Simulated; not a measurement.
## Alloy series in Ca3GeO

Start from Ca$_{3}$GeO in the anti-perovskite structure (space group Pm-3m, No. 221; a = 4.6703 Å).

The other end (x = 1) is Ca₃OsO in the anti-perovskite structure (space group Pm-3m, No. 221; a hypothetical phase, not in the database extracts checked): 19.26 Å³/atom, gap zero; this end may not be an ambient phase.

Os replaces a fraction x of Ge; each row is one arrangement (x, atoms in the cell, starting space group or random), fully relaxed.

Computed with PBEsol/PAW, no spin-orbit coupling.

Notes on the quantities. mixing energy: to 0.01 eV only: unlike meshes or grids; against an end that may be hypothetical; deviation of the volume from the linear: Vegard-type) interpolation.

```json
[
 {"change": "base", "mixing energy": "–", "shortest interatomic distance": "2.335 Å", "density": "3.40 g/cm³", "deviation of the volume from the linear": "–"},
 {"change": "x(Os) = 0.5, 10 atoms, Fm-3m", "mixing energy": "?", "shortest interatomic distance": "2.314 Å", "density": "4.48 g/cm³", "deviation of the volume from the linear": "+0.1 %"},
 {"change": "x(Os) = 0.5, 10 atoms, P4/mmm (arrangement A: Os and Ge in alternating columns along c)", "mixing energy": "+0.01 eV/atom", "shortest interatomic distance": "2.314 Å", "density": "4.47 g/cm³", "deviation of the volume from the linear": "+0.3 %"},
 {"change": "x(Os) = 0.5, 10 atoms, P4/mmm (arrangement B: Os and Ge in alternating layers along c)", "mixing energy": "0.00 eV/atom", "shortest interatomic distance": "2.289 Å", "density": "4.48 g/cm³", "deviation of the volume from the linear": "+0.1 %"}
]
```

Problem. What belongs in the blanks?

Solution. 
- x(Os) = 0.5, 10 atoms, Fm-3m, mixing energy: +0.03 eV/atom

These are small ordered cells, not random alloys; other orderings at the same x differ. With Os present, leaving out spin-orbit coupling can change the band edges. Whether these cells are dynamically stable was not tested. No Hubbard U is applied, and correlation can decide whether such a compound is a metal. The final runs are not spin-polarised. The zero or small gap of Ca6OsGeO2 and Ca3GeO can change with the level of theory.
